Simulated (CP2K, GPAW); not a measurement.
A GPAW input for a self-consistent single point of Cl (P1, 4 atoms in the cell) (DFT PBE, plane waves, GPAW PAW datasets PBE (gpaw-data 1.0.1)):

```python
from ase import Atoms
from ase.units import GPa
from gpaw import GPAW, PW, FermiDirac

atoms = Atoms(['Cl', 'Cl', 'Cl', 'Cl'],
              cell=[[2.240000, -3.120000, 0.000000],
                    [2.240000, 3.120000, 0.000000],
                    [0.000000, 0.000000, 8.260000]],
              positions=[[3.956286, 0.003136, 7.362625],
                         [2.779244, 0.006870, 3.318761],
                         [1.687999, 0.011859, 5.020552],
                         [0.536473, -0.021868, 0.818070]],
              pbc=True)

calc = GPAW(mode=PW(600),
            xc='PBE',
            kpts={'size': (5, 5, 2), 'gamma': True},
            occupations=FermiDirac(0.01),
            nbands=-6,
            convergence={'forces': 0.001, 'bands': -4},
            symmetry={'symmorphic': False, 'tolerance': 0.0005},
            maxiter=120,
            txt='-')

atoms.calc = calc

energy = atoms.get_potential_energy()
print('Energy (eV):', round(energy, 6))
forces = atoms.get_forces()
print('Forces (eV/Ang):')
print(forces.round(5))
stress = atoms.get_stress()
print('Stress (GPa, Voigt):', (stress / GPa).round(4))
```

Write the same calculation as an input for CP2K.

This is the input that was run; spellings and numerical settings could be chosen otherwise.

```
&GLOBAL
  PROJECT cl
  RUN_TYPE ENERGY_FORCE
  PRINT_LEVEL LOW
&END GLOBAL
&FORCE_EVAL
  METHOD Quickstep
  STRESS_TENSOR ANALYTICAL
  &DFT
    BASIS_SET_FILE_NAME BASIS_MOLOPT
    POTENTIAL_FILE_NAME GTH_POTENTIALS
    &QS
      METHOD GPW
      EPS_DEFAULT 1E-10
    &END QS
    &MGRID
      CUTOFF 400
      REL_CUTOFF 40
      NGRIDS 4
    &END MGRID
    &SCF
      SCF_GUESS ATOMIC
      EPS_SCF 1E-6
      MAX_SCF 100
      ADDED_MOS 6
      &DIAGONALIZATION
        ALGORITHM STANDARD
      &END DIAGONALIZATION
      &MIXING
        METHOD BROYDEN_MIXING
        ALPHA 0.4
        NBUFFER 10
        BETA 1.5
      &END MIXING
      &SMEAR ON
        METHOD FERMI_DIRAC
        ELECTRONIC_TEMPERATURE [K] 116.05
      &END SMEAR
    &END SCF
    &KPOINTS
      SCHEME MONKHORST-PACK 5 5 2
      GAMMA_CENTERED T
    &END KPOINTS
    &XC
      &XC_FUNCTIONAL PBE
      &END XC_FUNCTIONAL
    &END XC
    &PRINT
      &MO
        EIGENVALUES T
        OCCUPATION_NUMBERS T
        NDIGITS 8
        FILENAME mo
        &EACH
          QS_SCF 0
        &END EACH
        ADD_LAST NUMERIC
      &END MO
      &MULLIKEN OFF
      &END MULLIKEN
    &END PRINT
  &END DFT
  &SUBSYS
    &CELL
      ABC 3.84083300 3.84083298 8.26000000
      ALPHA_BETA_GAMMA 90.00000000 90.00000000 108.64718717
      PERIODIC XYZ
    &END CELL
    &COORD
      Cl       2.30478523     3.21561323     7.36262534
      Cl       1.61529295     2.26165256     3.31876062
      Cl       0.97481890     1.37811788     5.02055190
      Cl       0.33063877     0.42303633     0.81807040
    &END COORD
    &KIND Cl
      BASIS_SET DZVP-MOLOPT-SR-GTH
      POTENTIAL GTH-PBE-q7
    &END KIND
  &END SUBSYS
  &PRINT
    &FORCES ON
    &END FORCES
    &STRESS_TENSOR ON
    &END STRESS_TENSOR
  &END PRINT
&END FORCE_EVAL
```

Basis, cutoffs, solver keys and any potentials are the target program's own. This input uses DFT PBE, GPW, DZVP-MOLOPT-SR-GTH basis, GTH-PBE potentials (GTH_POTENTIALS).

The starting cell has typed, rounded lattice constants, without a prior relaxation at this level. Its atoms were displaced at random from the sites of space group no. 64.
